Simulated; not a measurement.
Pressure series in V3O5

Take V3O5 (space group C2/c, No. 15; a = 9.961 Å, b = 4.907 Å, c = 7.020 Å, α = 90.00°, β = 112.27°, γ = 90.00°; ferromagnetic) as the base.

Cell and atoms are relaxed at each pressure.

Method: PBEsol (plane waves to 420 eV, PAW, without spin-orbit coupling).

```
change            volume per atom  largest site moment
----------------  ---------------  -------------------
base                      9.92 Å³              1.32 μB
pressure 0.3 GPa          9.91 Å³              1.32 μB
pressure 0.7 GPa          9.89 Å³              1.32 μB
pressure 1.5 GPa          9.85 Å³              1.30 μB
pressure 3 GPa            9.77 Å³              1.27 μB
```

The magnetic state is the one reached from the starting moments; the real material's order can differ, and small cells can't hold many antiferromagnetic ones. Load acts through the strain it causes; cell and atoms are relaxed under it. No phonon test of stability was made. No Hubbard U is applied, and correlation can decide whether such a compound is a metal.

The program is an electronic-structure code.
